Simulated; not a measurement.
Here is the system:

```
GaAs
1.0
    3.99489     0.00000     0.00000
    1.99744     3.45968     0.00000
    1.99744    -1.15323     3.34066
Ga As
1 1
Direct
  0.99790   0.00105   0.00315
  0.50210   0.24895   0.74685
```

No spin polarisation.

Level of theory: PBE (PAW, without spin-orbit coupling). k-mesh 10×10×10 (Γ-centred); smearing 0.05 eV (Fermi–Dirac).

Predict the gap character.

Direct at Γ.

Estimate the band gap.

0.28 eV.

Predict the space group.

R3m (No. 160).

The cells carry an imposed strain or load. Stability against distortions was not tested. The cell was made from GaAs in the zinc blende structure (space group F-43m, No. 216) by this change: biaxial strain −1.67 %, plane normal [111], relaxed out of plane. A zero or small gap of GaAs can be the functional's error rather than a property of the material.
